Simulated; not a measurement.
Structures of equal composition on the (100) surface of rock-salt TaC: Ti on all Ta sites of the second plane; Ti on all Ta sites of the top plane. The slabs share one bottom face, and each structure is named by its start. These are constructed structures in small cells; real faces may alloy, dewet or reconstruct in larger ones, and not all known structures of the face are among them. Slabs of about 11 Å with all that they carry, Fermi-Dirac smearing of 0.1 eV. Bottom of the slabs: a bare face, its two planes held. Relaxed from the named starts with such symmetry as they have, on meshes of like density; energies extrapolated to zero smearing; no spin-orbit coupling, no U. Spin-polarised runs, if any, are marked in brackets, and their order is one that fits the cell; the others ran without spin.

Host crystal: rock-salt TaC, a metal or without a clear band gap (PBE).

All values below come from r2SCAN, at the PBE geometry (plane waves to 500 eV, PAW).

Question: Rank these by energy per 1x1 cell (lowest first), as r2SCAN, at the PBE geometry gives it.

Answer: Ti on all Ta sites of the second plane (0.000 eV), Ti on all Ta sites of the top plane (0.512 eV)
